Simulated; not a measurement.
**(Zn,Cd,Mg)Se alloys, zinc blende start, 32-atom cells**

Cells and atoms relaxed. Order is of the mixed sites (0 random, negative unlike neighbours favoured); cells of high symmetry are ordered arrangements. Sheared cells and those that changed their type are left out. Enthalpies are against end members in the zinc blende type. The zinc blende type need not be the stable form of CdSe and MgSe, so that mixing against the stable forms can cost more.

Calculation: PBE (plane waves to 420 eV, PAW). No spin–orbit coupling; PBE gaps are too small against experiment.

```
site fractions                    space group  order in the first shell  volume (Å³/atom)  mixing enthalpy (meV a site of the first mixed sublattice)  PBE gap (eV)
--------------------------------  -----------  ------------------------  ----------------  ----------------------------------------------------------  ------------
(1) Zn 0.062, Cd 0.500, Mg 0.438           P1                     -0.07             28.05                                                           9          1.32
(2) Zn 0.062, Cd 0.500, Mg 0.438           C2                     -0.01             28.05                                                           9          1.32
(3) Zn 0.062, Cd 0.500, Mg 0.438        I-42m                     -0.28             28.05                                                           9          1.33
(4) Zn 0.062, Cd 0.500, Mg 0.438           P1                     -0.05             28.06                                                           9          1.30
(5) Zn 0.312, Cd 0.312, Mg 0.375           P1                     -0.08             26.64                                                          20          1.34
(6) Zn 0.562, Cd 0.312, Mg 0.125           P1                     -0.08             25.77                                                          24          1.03
(7) Zn 0.625, Cd 0.188, Mg 0.188           P1                     -0.08             25.25                                                          23             …
```

### Question
What belongs in the gaps?

### Answer

- (7) Zn 0.625, Cd 0.188, Mg 0.188, PBE gap (eV): 1.19
